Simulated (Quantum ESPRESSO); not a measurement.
Worked example: self-consistent single point of GaSe (P6_3/mmc, 8 atoms in the cell) in Quantum ESPRESSO.

Method of the run: PBE, GBRV 1.5 ultrasoft (PBE) pseudopotentials (plane waves; Quantum ESPRESSO).

```
GaSe
1.0
    3.82954     0.00000     0.00000
   -1.91477     3.31648     0.00000
    0.00000     0.00000    16.77515
Ga Se
4 4
Direct
  0.33333   0.66667   0.17614
  0.66667   0.33333   0.82386
  0.66667   0.33333   0.67614
  0.33333   0.66667   0.32386
  0.33333   0.66667   0.60613
  0.66667   0.33333   0.39387
  0.66667   0.33333   0.10613
  0.33333   0.66667   0.89387
```

Reference input (self-consistent single point, DFT, PBE, plane waves, GBRV 1.5 ultrasoft (PBE) pseudopotentials): ecutwfc = 50 Ry; ecutrho = 250 Ry; occupations = smearing; smearing = gaussian; degauss = 0.000734986 Ry; potentials = {Ga: ga_pbe_v1.4.uspp.F.UPF, Se: se_pbe_v1.uspp.F.UPF}; K_POINTS = automatic 4 4 1 0 0 0; conv_thr = 1e-10 Ry; mixing_beta = 0.4. This run's input differs from it in these lines:

```diff
@@ -12,3 +12,3 @@
    ecutwfc = 50
-   ecutrho = 250
+   ecutrho = 100
    occupations = 'smearing'
```

Output, abridged:

```
     Self-consistent Calculation

     iteration #  1     ecut=    50.00 Ry     beta= 0.40

     total energy              =   -1830.01372342 Ry
     estimated scf accuracy    <      17.61774299 Ry

     iteration #  2     ecut=    50.00 Ry     beta= 0.40

     total energy              =   -1835.56659474 Ry
     estimated scf accuracy    <       2.63620047 Ry

     iteration #  3     ecut=    50.00 Ry     beta= 0.40

     total energy              =   -1836.06192601 Ry
     estimated scf accuracy    <       0.51626256 Ry

   [... 8 blocks of this kind left out ...]

     iteration # 12     ecut=    50.00 Ry     beta= 0.40

     total energy              =   -1836.11603297 Ry
     estimated scf accuracy    <          6.1E-10 Ry

     iteration # 13     ecut=    50.00 Ry     beta= 0.40
     End of self-consistent calculation

     the Fermi energy is     5.7171 ev

!    total energy              =   -1836.11603297 Ry
     estimated scf accuracy    <          4.8E-11 Ry
     smearing contrib. (-TS)   =      -0.00000000 Ry
     internal energy E=F+TS    =   -1836.11603297 Ry

     convergence has been achieved in  13 iterations

     Forces acting on atoms (cartesian axes, Ry/au):

     atom    1 type  1   force =     0.00000000    0.00000000    0.00077571
     atom    2 type  1   force =    -0.00000000    0.00000000   -0.00077571
     atom    3 type  1   force =     0.00000000    0.00000000    0.00077571
     atom    4 type  1   force =    -0.00000000   -0.00000000   -0.00077571
     atom    5 type  2   force =    -0.00000000   -0.00000000    0.00454162
   [... lines left out ...]

     Total force =     0.009215     Total SCF correction =     0.000074

          total   stress  (Ry/bohr**3)                   (kbar)     P=        4.81
   0.00004094   0.00000000   0.00000000            6.02        0.00        0.00
   0.00000000   0.00004094   0.00000000            0.00        6.02        0.00
   0.00000000   0.00000000   0.00001617            0.00        0.00        2.38

   JOB DONE.
```

The run converged in 13 iterations. Against the reference run the free energy drops by 4.6 meV/atom, the pressure goes from -0.04 to 0.48 GPa, the largest force goes from 0.112 to 0.117 eV/Å and the gap on the mesh moves little (0.854 to 0.856 eV). These shifts are numerical artefacts: at 100 Ry ecutrho is below 4 × ecutwfc, which Quantum ESPRESSO warns about, and the density is cut short. The lower energy is therefore not a better one.

The starting cell comes from a database of computed structures (which also holds hypothetical and non-ambient phases and stackings), without a prior relaxation at this level. Its lattice was rescaled by a random factor within 2.5 % of one.
